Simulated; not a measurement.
Consider TiAl (space group P4/mmm, No. 123; a = 2.797 Å, c = 4.032 Å).

Structures relaxed with PBEsol/PAW, no spin-orbit coupling.

Base:

Simulated powder pattern, Cu Kα1, λ = 1.54056 Å (kinematic, ideal powder, no thermal factors, no anomalous dispersion; the 8 strongest lines at most, above 2 %, up to 2θ = 90°):

```csv
2θ (°),I/Imax (%),hkl
39.16,100,(101)
44.92,16,(002)
45.84,31,(110)
66.12,19,(112)
66.84,9.1,(200)
78.96,11,(103)
80.29,21,(211)
84.18,9.2,(202)
```

Perturbation: every Al is replaced by Sc, then cell and atoms are relaxed.

**Question.** How do the reflections move or split?

**Answer.** 
Simulated powder pattern, Cu Kα1, λ = 1.54056 Å (kinematic, ideal powder, no thermal factors, no anomalous dispersion; the 8 strongest lines at most, above 2 %, up to 2θ = 90°):

```
2θ (°)  d (Å)  I/Imax (%)    hkl
------  -----  ----------  -----
36.30   2.472         100  (101)
41.61   2.169          17  (002)
42.44   2.128          31  (110)
60.95   1.519          19  (112)
61.58   1.505         9.1  (200)
72.47   1.303          11  (103)
73.64   1.285          20  (211)
77.08   1.236         8.8  (202)
```

The indices refer to each structure's own conventional cell; one index is shown for lines that coincide.

No phonon test of stability was made. As relaxed here, ScTi is a hypothetical phase, not in the database extracts checked. The final runs are not spin-polarised. An odd electron count without spin: ScTi and TiAl. ScTi has a high density of states at the Fermi level and may be magnetic at this level.
